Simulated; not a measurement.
Subject: the energy of the reaction between neutral defects in MoS2 (P6₃/mmc, in the 2Ha stacking with Mo directly over Mo, not the stacking of natural 2H-MoS2, where Mo lies over S). Reaction: cell B + Mo (bcc) → cell A. Negative: the products are lower in energy.

Cell A: a supercell of 96 sites of MoS2 (P6₃/mmc) with Os off the lattice sites (6 S at 2.37 Å); the host is a cell whose start was taken from, or built on, an entry of a structure database, and that this text hasn't matched to a measured one; spin state with PBE: net moment 1.9 μB a cell, k-point mesh 2×2×2.
```
CELL_PARAMETERS angstrom
     12.62417     0.00000     0.00000
     -6.31208    10.93285     0.00000
      0.00000     0.00000    12.12712
ATOMIC_POSITIONS crystal
  Mo 0.99970 0.00001 0.25708
  Mo 0.99993 0.00015 0.74288
  S  0.08737 0.17527 0.38491
  S  0.17508 0.08777 0.61505
  S  0.16355 0.08203 0.87420
  S  0.08152 0.16357 0.12573
  Mo 0.99867 0.25038 0.25118
  Mo 0.00111 0.25171 0.74876
  S  0.08310 0.41806 0.37921
  S  0.16778 0.33584 0.62069
  S  0.16636 0.33297 0.87906
  S  0.08290 0.41594 0.12106
  Mo 0.99965 0.49994 0.24939
  Mo 0.00004 0.50027 0.75049
  S  0.08308 0.66529 0.37922
  S  0.16703 0.58380 0.62185
  S  0.16640 0.58348 0.87995
  S  0.08287 0.66722 0.12110
  Mo 0.99856 0.74850 0.25121
  Mo 0.00109 0.74984 0.74877
  S  0.08725 0.91240 0.38485
  S  0.16776 0.83250 0.62072
  S  0.16639 0.83395 0.87904
  S  0.08148 0.91818 0.12573
  Mo 0.25113 0.00102 0.25122
  Mo 0.25040 0.99921 0.74872
  S  0.33521 0.16770 0.37926
  S  0.41808 0.08369 0.62069
  S  0.41597 0.08347 0.87882
  S  0.33239 0.16628 0.12092
  Mo 0.25117 0.25033 0.25121
  Mo 0.25032 0.25171 0.74871
  S  0.33435 0.41802 0.37923
  S  0.41805 0.33491 0.62069
  S  0.41590 0.33299 0.87881
  S  0.33248 0.41592 0.12111
  Mo 0.24960 0.49977 0.25015
  Mo 0.25022 0.50073 0.75084
  S  0.33301 0.66661 0.37888
  S  0.41653 0.58380 0.62190
  S  0.41679 0.58345 0.87998
  S  0.33303 0.66662 0.12128
  Mo 0.24959 0.75004 0.25016
  Mo 0.25024 0.75006 0.75083
  S  0.33432 0.91650 0.37924
  S  0.41657 0.83331 0.62189
  S  0.41680 0.83390 0.87997
  S  0.33245 0.91674 0.12111
  Mo 0.49970 0.99997 0.24944
  Mo 0.50000 0.00024 0.75051
  S  0.58321 0.16692 0.37809
  S  0.66537 0.08364 0.62072
  S  0.66724 0.08346 0.87886
  S  0.58287 0.16632 0.11998
  Mo 0.50013 0.25014 0.24914
  Mo 0.49980 0.25016 0.74974
  S  0.58321 0.41643 0.37809
  S  0.66667 0.33358 0.62102
  S  0.66665 0.33356 0.87861
  S  0.58286 0.41670 0.11998
  Mo 0.49971 0.49990 0.24944
  Mo 0.49996 0.50025 0.75053
  S  0.58163 0.66529 0.37922
  S  0.66534 0.58218 0.62075
  S  0.66721 0.58421 0.87887
  S  0.58373 0.66718 0.12112
  Mo 0.49987 0.75005 0.25017
  Mo 0.49960 0.75007 0.75090
  S  0.58164 0.91654 0.37924
  S  0.66447 0.83246 0.62077
  S  0.66732 0.83390 0.87916
  S  0.58372 0.91674 0.12110
  Mo 0.74930 0.00101 0.25119
  Mo 0.74853 0.99914 0.74880
  S  0.83195 0.16773 0.37919
  S  0.91239 0.08778 0.61516
  S  0.91822 0.08204 0.87426
  S  0.83337 0.16629 0.12089
  Mo 0.74946 0.25015 0.24907
  Mo 0.75009 0.25014 0.74975
  S  0.83270 0.41643 0.37805
  S  0.91659 0.33487 0.62070
  S  0.91681 0.33302 0.87882
  S  0.83327 0.41673 0.11994
  Mo 0.74946 0.49947 0.24907
  Mo 0.75011 0.50042 0.74976
  S  0.83188 0.66434 0.37922
  S  0.91660 0.58218 0.62070
  S  0.91682 0.58425 0.87884
  S  0.83332 0.66723 0.12086
  Mo 0.74933 0.74848 0.25120
  Mo 0.74851 0.74983 0.74882
  S  0.82453 0.91238 0.38488
  S  0.91227 0.82488 0.61508
  S  0.91822 0.83661 0.87426
  S  0.83609 0.91816 0.12573
  Os 0.99975 0.00007 0.50000
```

Cell B: a supercell of 96 sites of MoS2 (P6₃/mmc) with Os on a Mo site (6 S at 2.32–2.41 Å); the host is a cell whose start was taken from, or built on, an entry of a structure database, and that this text hasn't matched to a measured one; spin state with PBE: run without spin, k-point mesh 2×2×2.
```xyz
96
Lattice="12.6242 0.0000 0.0000 -6.3121 10.9328 0.0000 0.0000 0.0000 12.1271" Properties=species:S:1:pos:R:3 pbc="T T T"
Mo     0.0004     0.0026     3.0317
Mo    -0.0105    -0.0038     9.0952
S     -0.0013     1.8253     4.5939
S      1.5642     0.9054     7.5372
S      1.5645     0.9057    10.6527
S     -0.0011     1.8250     1.4692
Mo    -1.5801     2.7367     3.0314
Mo    -1.6028     2.7621     9.0949
S     -1.5817     4.5580     4.5954
S     -0.0209     3.6561     7.5321
S     -0.0207     3.6560    10.6577
S     -1.5817     4.5579     1.4671
Mo    -3.1585     5.4674     3.0312
Os    -2.9278     5.6009     9.0951
S     -3.1577     7.2874     4.5956
S     -1.4909     6.4306     7.4679
S     -1.4907     6.4305    10.7222
S     -3.1577     7.2878     1.4673
Mo    -4.7342     8.1997     3.0316
Mo    -4.7238     8.1671     9.0954
S     -4.7342    10.0227     4.5941
S     -3.1586     9.0903     7.5325
S     -3.1583     9.0907    10.6578
S     -4.7340    10.0229     1.4693
Mo     3.1552     0.0017     3.0319
Mo     3.1453    -0.0204     9.0949
S      3.1543     1.8237     4.5954
S      4.7124     0.8873     7.5293
S      4.7123     0.8874    10.6605
S      3.1544     1.8234     1.4680
Mo     1.5770     2.7352     3.0316
Mo     1.5529     2.7376     9.0948
S      1.5747     4.5581     4.5939
S      3.1227     3.6409     7.5293
S      3.1226     3.6405    10.6605
S      1.5748     4.5579     1.4689
Mo    -0.0038     5.4694     3.0313
Mo     0.0088     5.5019     9.0949
S     -0.0003     7.2906     4.5937
S      1.5973     6.3894     7.5305
S      1.5970     6.3891    10.6597
S     -0.0003     7.2909     1.4691
Mo    -1.5795     8.1984     3.0316
Mo    -1.5447     8.1930     9.0951
S     -1.5794    10.0211     4.5942
S      0.0179     9.1247     7.5304
S      0.0177     9.1248    10.6598
S     -1.5794    10.0213     1.4693
Mo     6.3117    -0.0005     3.0318
Mo     6.3150     0.0014     9.0950
S      6.3092     1.8214     4.5938
S      7.8810     0.9068     7.5098
S      7.8807     0.9071    10.6803
S      6.3091     1.8212     1.4695
Mo     4.7302     2.7334     3.0316
Mo     4.6843     2.7068     9.0949
S      4.7298     4.5570     4.5936
S      6.2439     3.6075     7.5254
S      6.2439     3.6071    10.6647
S      4.7298     4.5567     1.4693
Mo     3.1533     5.4700     3.0314
Mo     3.1565     5.4717     9.0952
S      3.1567     7.2921     4.5941
S      4.7236     6.3753     7.5101
S      4.7234     6.3749    10.6807
S      3.1567     7.2923     1.4689
Mo     1.5794     8.2028     3.0316
Mo     1.5916     8.2099     9.0953
S      1.5795    10.0241     4.5942
S      3.1704     9.1213     7.5377
S      3.1701     9.1214    10.6531
S      1.5793    10.0242     1.4691
Mo     9.4678     0.0046     3.0316
Mo     9.4594     0.0185     9.0953
S      9.4673     1.8284     4.5966
S     11.0329     0.9367     7.5357
S     11.0330     0.9371    10.6545
S      9.4672     1.8281     1.4664
Mo     7.8879     2.7335     3.0315
Mo     7.7841     2.6899     9.0949
S      7.8851     4.5549     4.5936
S      9.4026     3.7393     7.6007
S      9.4026     3.7394    10.5890
S      7.8850     4.5547     1.4692
Mo     6.3091     5.4680     3.0314
Mo     6.2192     5.4000     9.0954
S      6.3148     7.2882     4.5966
S      7.9368     6.2769     7.6010
S      7.9370     6.2769    10.5897
S      6.3148     7.2884     1.4664
Mo     4.7358     8.2006     3.0315
Mo     4.7434     8.1864     9.0956
S      4.7350    10.0247     4.5938
S      6.3255     9.0897     7.5358
S      6.3257     9.0900    10.6550
S      4.7350    10.0248     1.4693
```

Reference: Mo (bcc, Im-3m), 1 atom in the cell; spin state with PBE: run without spin, k-point mesh 26×26×26 on the run's own vectors. Conventional cell: a = b = c = 3.1308 Å, α = β = γ = 90.00°.

Plane-wave PAW calculations with the program, its PAW set soft_1, cutoff 420 eV, 500 eV for r2SCAN. The structures are at rest with PBE+D3(BJ), within the held lattices; other levels are single points on them. Neutral cells; Fermi-Dirac smearing of at most 0.10 eV in the solids, energies taken to zero width. The lattices are those relaxed with PBE+D3(BJ), so at other levels the solids can be strained, which adds to the spread. Larger cells are relaxed from a start prepared with the learned potential CHGNet, on a coarser mesh till forces fall under 0.03 eV/Å, which some starts already meet. A dispersion term (D3(BJ), or D4 for r2SCAN) was computed beside these levels and is taken off wherever the name lacks it. Space groups of crystals are read within 0.01 Å. No zero-point or thermal terms. The structures are the rest points that the relaxations reached, not proven lowest. The runs are scalar-relativistic, without spin-orbit coupling. No Hubbard U is applied. No search over spin orders was made beyond those shown. Values are for these cell sizes.

**Question.** What is the computed value (r2SCAN+D4)?

**Answer.** -0.09 eV, for cell B + Mo (bcc) → cell A.

**Question.** List the value at the remaining levels and say how far they part.

**Answer.** 
```tsv
Functional	value (eV)	less r2SCAN+D4
PBE+D3(BJ)	-0.23	-0.14
r2SCAN	0.05	0.14
```

The levels shown span 0.28 eV, from PBE+D3(BJ) (-0.23) to r2SCAN (0.05).
